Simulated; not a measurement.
## Effect of biaxial strain +1.25 %, plane normal [111], relaxed out of plane on Cu

Start from Cu in the fcc (Cu type) structure (space group Fm-3m, No. 225; a = 3.630 Å; relaxed with 0.1 eV smearing). Axes: x, y, z lie along the cube axes.

It is then changed as follows: biaxial strain +1.25 %, plane normal [111], relaxed out of plane (Cartesian); in-plane vectors clamped, the third vector and the atoms free.

Level of theory: PBE, no spin-orbit coupling. Γ-centred 31×31×31 mesh, Fermi–Dirac width 0.1 eV.

The space group goes from Fm-3m (No. 225) to R-3m (No. 166) and the shortest interatomic distance shrinks by 0.005 Å (2.567 Å → 2.562 Å). The energy goes up by 3.0 meV/atom and the pressure (mean of the normal stresses, compression positive) goes from zero to -2.1 GPa. The band gap remains zero and the out-of-plane strain comes out as -0.91 %. The ratio −ε⊥/ε∥ comes out as 0.73 and the mean in-plane stress (compression positive) comes out as -3.1 GPa.

Stability against distortions was not tested. The final runs are not spin-polarised.
